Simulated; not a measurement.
**A computed series for Al2CdS4: response to strain**

Consider Al2CdS4 (space group I-4, No. 82; a = 5.5213 Å, c = 10.1538 Å). Axes: x, y, z lie along a, b, c of the conventional cell.

Strains are applied to the cell and any free atomic positions relax.

Level of theory: plane-wave PAW DFT at the PBEsol level (unnamed code 420 eV), without spin-orbit coupling.

```csv
variant,shortest interatomic distance,smallest direct gap,band gap
base,2.261 Å,2.87 eV,2.82 eV
uniaxial strain ε_zz = +0.75 %,(withheld),2.86 eV,2.81 eV
uniaxial strain ε_zz = +1.50 %,2.266 Å,2.85 eV,2.78 eV
uniaxial strain ε_zz = +2.25 %,2.269 Å,2.83 eV,(withheld)
uniaxial strain ε_zz = +3.00 %,(withheld),2.81 eV,(withheld)
```

### Question
Some entries are withheld; estimate them.

### Answer

- uniaxial strain ε_zz = +0.75 %, shortest interatomic distance: 2.264 Å
- uniaxial strain ε_zz = +2.25 %, band gap: 2.76 eV
- uniaxial strain ε_zz = +3.00 %, shortest interatomic distance: 2.272 Å
- uniaxial strain ε_zz = +3.00 %, band gap: 2.73 eV

Whether these cells are dynamically stable was not tested.
